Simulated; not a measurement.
# Ag2O: strain tensor (xx, yy, zz, yz, xz, xy) = (+0.39, +0.83, +1.56, −0.35, −0.53, −0.07) %

Take Ag2O (space group Pn-3m, No. 224; a = 4.8124 Å) as the base. Axes: x, y, z lie along the cube axes.

Perturbation: strain tensor (xx, yy, zz, yz, xz, xy) = (+0.39, +0.83, +1.56, −0.35, −0.53, −0.07) %, atoms relaxed at fixed cell.

Method: PBE (PAW; 420 eV plane waves; no spin-orbit coupling). Γ-centred 7×7×7 mesh, Fermi–Dirac width 0.05 eV.

* **Volume per atom**: 19.10 Å³ (base 18.58 Å³)
* **Space group**: P-1 (No. 2) (base Pn-3m (No. 224))
* **Shortest interatomic distance**: 2.101 Å (base 2.084 Å)
* **Energy relative to the base (free energy F)**: +3.0 meV/atom
* **Pressure (mean of the normal stresses, compression positive)**: -1.8 GPa (base 0.0 GPa)
* **Band gap**: zero (base zero)
* **Largest internal atomic displacement**: 0.013 Å
* **Stress (xx, yy, zz, yz, xz, xy; compression positive)**: (-1.8, -1.8, -1.9, 0.0, 0.0, 0.0) GPa (rough)

A case with no gap was solved on a k-mesh chosen for an insulator, which is coarse for it. Without a gap, meshes like the base's 7×7×7 leave anisotropic stresses uncertain by several tenths of a GPa, and small strain energies with them. No phonon test of stability was made. No Hubbard U is applied, and correlation can decide whether such a compound is a metal. All final runs are without spin polarisation. A zero or small gap of Ag2O can be the functional's error rather than a property of the material.
